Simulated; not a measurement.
The parent structure is HfO2 in the fluorite structure (space group Fm-3m, No. 225; a = 5.058 Å).

The other end (x = 1) is ZrO$_{2}$ in the fluorite structure (space group Fm-3m, No. 225): 10.98 Å³/atom, gap 3.89 eV; this end may not be an ambient phase.

The values are results of r2SCAN (plane waves to 500 eV, PAW, spin-orbit coupling left out), not measurements.

Base values:

The band gap comes out as 4.30 eV. The volume per atom is 10.79 Å³.

It is then changed as follows: Zr replaces 75.0 % of the Hf, ordered in a cell of 12 atoms (starting symmetry Pmmm) and fully relaxed.

Starting cell:

```yaml
crystal:
  lattice:
    - [0.00000, -2.54082, -2.54082]
    - [-5.08163, 0.00000, 0.00000]
    - [0.00000, 5.08163, -5.08163]
  atoms:
    - { symbol: Zr, position: [0.00000, 0.00000, 0.00000] }
    - { symbol: Hf, position: [0.50000, 0.50000, 0.75000] }
    - { symbol: Zr, position: [0.00000, 0.00000, 0.50000] }
    - { symbol: Zr, position: [0.50000, 0.50000, 0.25000] }
    - { symbol: O, position: [0.50000, 0.75000, 0.00000] }
    - { symbol: O, position: [0.00000, 0.25000, 0.75000] }
    - { symbol: O, position: [0.50000, 0.75000, 0.50000] }
    - { symbol: O, position: [0.00000, 0.25000, 0.25000] }
    - { symbol: O, position: [0.50000, 0.25000, 0.00000] }
    - { symbol: O, position: [0.00000, 0.75000, 0.75000] }
    - { symbol: O, position: [0.50000, 0.25000, 0.50000] }
    - { symbol: O, position: [0.00000, 0.75000, 0.25000] }
```

Q: What does the calculation give for the band gap, mean first-shell distances, gap character and volume per atom after the change?

A: The band gap falls by 0.42 eV, from 4.30 eV to 3.88 eV; the mean first-shell distances comes out as Hf–O 2.193 Å (end compound 2.190 Å), Zr–O 2.203 Å (end compound 2.204 Å); the gap character (in this cell's own zone, which can be folded) amounts to indirect, X → Γ; the volume per atom grows by 0.148 Å³, from 10.79 Å³ to 10.93 Å³.

Each cell is one ordered arrangement of few atoms, which overstates ordering effects compared with a random alloy. With Hf present, leaving out spin-orbit coupling can change the band edges. No phonon test of stability was made. This is not the structure that HfO2 has at room temperature and ambient pressure. This is not the structure that ZrO2 has at room temperature and ambient pressure. Labels are those of the standard path for the cell's own space group.

The program is a quantum-chemistry and plane-wave code.
